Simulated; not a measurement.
The parent structure is Ag in the fcc (Cu type) structure (space group Fm-3m, No. 225; a = 4.149 Å). Axes: x, y, z lie along the cube axes.

Method: Kohn–Sham DFT with the PBE functional, run with PAW and 420 eV plane waves, no spin-orbit coupling.

Before the change:

| Quantity | Result |
|---|---|
| Pressure | 0.0 GPa |
| Shortest interatomic distance | 293.3 pm |

Now apply this change: compressive biaxial strain of 1.39 % in the plane normal to [110], as in epitaxy on a mismatched substrate; the out-of-plane cell vector and the atoms relax.

### Question
How does this affect the pressure and shortest interatomic distance?

### Answer
The pressure (mean of the normal stresses, compression positive) goes from zero to 1.0 GPa; the shortest interatomic distance shrinks by 4.08 pm, from 293.3 pm to 289.3 pm.

Without a gap, meshes like the base's 19×19×19 leave anisotropic stresses uncertain by several tenths of a GPa, and small strain energies with them. Whether these cells are dynamically stable was not tested.
